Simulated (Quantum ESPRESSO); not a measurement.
Relaxation of the atoms of Lu (P1, 4 atoms in the cell) at several settings

```
Lu
1.0
    3.49264     0.00000     0.00000
   -1.74632     3.02471     0.00000
    0.00000     0.00000    11.23759
Lu
4
Cartesian
 -0.02801   0.01719  -0.05651
 -0.00446   0.05806   5.61003
  0.01082   1.96919   2.84255
  1.76796   0.98028   8.46032
```

Base: PBE, PSlibrary PAW (PBE) pseudopotentials (Quantum ESPRESSO). Its settings: ecutwfc = 50 Ry; ecutrho = 400 Ry; occupations = smearing; smearing = mp; degauss = 0.0073499 Ry; potentials = {Lu: Lu.pbe-spdn-kjpaw_psl.1.0.0.UPF}; K_POINTS = automatic 6 6 2 0 0 0; conv_thr = 1e-09 Ry; mixing_beta = 0.3. Starting volume 29.68 Å³ per atom.

Each line gives the change from the base single point and the result:

- atoms moved at random; calculation: scf → relax; tprnfor: true → default; tstress: true → default; ion_dynamics: default → bfgs: largest force (vector length) 0.027 eV/Å; relaxation steps 12; free energy against the base single point -7.3 meV/atom.
- atoms moved at random; calculation: scf → relax; tprnfor: true → default; tstress: true → default; ion_dynamics: default → damp: largest force (vector length) 0.029 eV/Å; free energy against the base single point -7.3 meV/atom.
- atoms moved at random; calculation: scf → relax; tprnfor: true → default; tstress: true → default; ion_dynamics: default → fire: largest force (vector length) 0.031 eV/Å; free energy against the base single point -7.3 meV/atom.
- atoms moved at random; calculation: scf → relax; tprnfor: true → default; tstress: true → default; upscale: default → 10: largest force (vector length) 0.028 eV/Å; relaxation steps 12; free energy against the base single point -7.3 meV/atom.

The starting cell was generated: these elements placed on a structure prototype, without a prior relaxation; it need not be a known phase or ordering of this composition. Its atoms were displaced at random from the sites of space group no. 194.
